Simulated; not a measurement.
## Computed paths: interstitial Li in zinc-blende AlP, charge state +1

Defect migration in zinc-blende AlP: interstitial Li, charge state +1. Level of theory: PBE, PAW (plane waves to 420 eV).

Cell of 64 host sites held at the relaxed PBE lattice; a 2×2×2 k-point mesh shifted by half a step; Fermi-Dirac width 0.01 eV, spin-restricted; finite-size errors left in. Energies are static. The charge state is imposed; whether it is stable for some Fermi level was not computed. Sites that were not tried may lie lower.

Barriers: single points on a 3×3×3 k-point mesh shifted by half a step at the bands' geometries.

```csv
Route,Start site over the lowest site run (eV),Hop (Å),Forward barrier (eV),Backward barrier (eV),Neighbours at the start,Neighbours at the saddle,Saddle order,"Forward, on the band's own sampling (eV)"
one Li atom jumps by itself,0.00,2.39,0.75,0.36,6 Al at 2.82; 4 P at 2.40 Å,3 Al at 2.46; 3 P at 2.32 Å,"not checked, on a symmetry element",0.75
```

Paths come from climbing-image nudged elastic band runs.  A band can be held on a symmetry element, so unchecked saddle points there may be too high.

The whole set of runs took around 1.9 core-hours (rough).
